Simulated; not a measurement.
Consider ZrO2 (space group Pca2_1, No. 29; a = 5.2566 Å, b = 5.0501 Å, c = 5.0704 Å). Axes: x, y, z lie along a, b, c of the conventional cell.

The values are results of PBEsol (plane waves to 420 eV, PAW, without spin-orbit coupling), not measurements.

Strains are applied to the cell and any free atomic positions relax; under biaxial strain the out-of-plane vector relaxes too.

One change was made to it. Results:

The valence-band top at Γ (three highest levels, from the VBM) changes from 0.00, -0.11, -0.25 eV to 0.00, -0.05, -0.25 eV; the gap character is still indirect, Γ → Y; the pressure (mean of the normal stresses, compression positive) falls by 10.78 GPa to -10.79 GPa.

Task: Which change produced these results?
(A) tensor shear ε_xz = −2.85 %
(B) isotropic strain +1.13 %
(C) uniaxial strain ε_zz = +5.85 %
(D) biaxial strain −0.79 %, plane normal [001], relaxed out of plane
(E) tensor shear ε_xz = −3.84 %

Result: C, uniaxial strain ε_zz = +5.85 %. For comparison, the valence-band top at Γ in the other runs: tensor shear ε_xz = −3.84 % gives 0.00, -0.14, -0.30 eV; isotropic strain +1.13 % gives 0.00, -0.12, -0.28 eV; tensor shear ε_xz = −2.85 % gives 0.00, -0.13, -0.28 eV; biaxial strain −0.79 %, plane normal [001], relaxed out of plane gives 0.00, -0.08, -0.22 eV.

Stability against distortions was not tested. This is not the structure that ZrO2 has at room temperature and ambient pressure. k-point labels follow each cell's own Brillouin zone.

The program is a code for electronic structure.
